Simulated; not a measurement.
GaN: uniaxial strain ε_zz = −3.00 %

The parent structure is GaN in the zinc blende structure (space group F-43m, No. 216; a = 4.5485 Å). Axes: x, y, z lie along the cube axes.

Perturbation: uniaxial strain ε_zz = −3.00 %, all other strain components held at zero; the atoms relax in the strained cell.

Method: Kohn–Sham DFT with the PBE functional, run with PAW and 420 eV plane waves, spin-orbit coupling left out. Γ-centred 12×12×12 mesh, Fermi–Dirac width 0.05 eV.

The volume per atom decreases by 0.35 Å³, from 11.76 Å³ to 11.41 Å³ and the shortest interatomic distance shrinks by 1.95 pm (197.0 pm → 195.0 pm). The energy increases by 8.5 meV/atom and the pressure (mean of the normal stresses, compression positive) goes from zero to 5.54 GPa. The band gap rises by 0.10 eV, from 1.54 eV to 1.64 eV and the gap character stays direct at Γ. The hole mass amounts to 0.16 mₑ along z, 0.86 mₑ across (at Γ) and the valence-band top at Γ (three highest levels, from the VBM) becomes 0.00, -0.13, -0.13 eV (base: 0.00, 0.00, 0.00 eV). The stress (xx, yy, zz, yz, xz, xy; compression positive) comes out as (4.41, 4.41, 7.80, 0.00, 0.00, 0.00) GPa.

Final structure:

```
CELL_PARAMETERS angstrom
      0.00000     2.27425     2.20602
      2.27425     0.00000     2.20602
      2.27425     2.27425     0.00000
ATOMIC_POSITIONS crystal
  Ga 0.00000 0.00000 0.00000
  N  0.25000 0.25000 0.25000
```

Cost of the whole job for the changed cell (relaxation, final SCF and bands): very roughly 11 core-seconds.

Masses are band curvatures over ±0.01 Å⁻¹ around the edge. Stability against distortions was not tested. This is not the structure that GaN has at room temperature and ambient pressure. k-point labels follow each cell's own Brillouin zone.
